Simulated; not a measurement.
A thermal frame of free sheet of monolayer 1H WS2, cell W16S32, with vacuum along z, from MD with PBE at 900 K. DFT level: PBE (plane waves, PAW).

```json
{
 "plane_wave_cutoff": "420 eV",
 "k-points": "Γ only",
 "Fermi-Dirac width": "0.078 eV",
 "spin": "not polarised; no spin-orbit coupling"
}
```

A check of the k-sampling: on the last frame of the same run a denser mesh moved the PBE forces by 0.039 eV/Å rms and the free energy by 18 meV/atom.

```xyz
48
Lattice="12.7496 0.0000 0.0000 -6.3748 11.0415 0.0000 0.0000 0.0000 16.1423" Properties=species:S:1:pos:R:3 pbc="T T T"
S      1.5916     1.1407     9.6365
S      1.6222     1.1467     6.5539
W     -0.0126     2.0735     8.0540
S     -0.1250     3.8257     9.5656
S     -0.1112     3.9639     6.4446
W     -1.4901     4.9687     8.0345
S     -1.6147     6.6731     9.8896
S     -1.3912     6.8338     6.6807
W     -3.1398     7.7308     8.1941
S     -3.0999     9.6533     9.7328
S     -3.1145     9.4853     6.5602
W     -4.7398    10.4216     8.1053
S      4.7306     1.3588     9.7004
S      4.8752     1.1458     6.5701
W      3.1081     2.2778     8.1383
S      3.0902     4.1309     9.7576
S      3.3162     4.0426     6.4805
W      1.5503     4.8563     8.0580
S      1.5289     6.5755     9.7760
S      1.4434     6.7225     6.6706
W     -0.0680     7.6893     8.3269
S     -0.0800     9.6260     9.8355
S      0.0440     9.5209     6.6762
W     -1.6214    10.4601     8.1832
S      8.0464     1.0141     9.8458
S      8.0468     1.1832     6.4867
W      6.3000     2.0676     8.1113
S      6.4127     4.0111     9.7333
S      6.5773     4.0483     6.5644
W      4.8707     4.8781     8.1547
S      4.9867     6.7513     9.8080
S      4.6914     6.8391     6.8092
W      3.2326     7.6834     8.3512
S      3.2511     9.6739     9.8944
S      3.3222     9.3672     6.6634
W      1.6081    10.5173     8.1237
S     11.1814     1.2084     9.6100
S     11.0052     1.2704     6.6254
W      9.5612     2.1623     8.1511
S      9.6798     4.0262     9.5848
S      9.6175     4.0345     6.5793
W      8.0494     4.9565     8.3003
S      7.9337     6.7544     9.8302
S      8.0377     6.7033     6.6056
W      6.4066     7.6399     8.1617
S      6.4577     9.5405     9.8043
S      6.4058     9.4317     6.4730
W      4.8396    10.4453     8.1697
```

Forces from the machine-learned potential CHGNet 0.3.0 on some atoms (eV/Å):

```json
[
 {"atom": "S4", "Fx Fy Fz": "1.050 0.605 0.936"},
 {"atom": "S13", "Fx Fy Fz": "-0.154 -0.100 0.212"},
 {"atom": "S16", "Fx Fy Fz": "0.473 -0.730 -0.672"},
 {"atom": "S25", "Fx Fy Fz": "-0.727 1.800 -0.927"},
 {"atom": "W27", "Fx Fy Fz": "2.005 0.763 0.429"},
 {"atom": "S29", "Fx Fy Fz": "-0.921 -0.460 0.714"}
]
```

Question: Give the DFT forces on the same atoms (eV/Å), the Kohn-Sham gap at the supercell's Γ point.

Answer: 
```
atom             Fx Fy Fz
----  -------------------
S4      1.580 1.117 0.994
S13   -0.582 -0.553 0.126
S16   0.784 -0.959 -1.026
S25   -0.788 2.856 -1.093
W27     3.806 1.944 0.909
S29   -1.073 -0.591 1.050
```
- Kohn-Sham gap at the supercell's Γ point = 1.91 eV
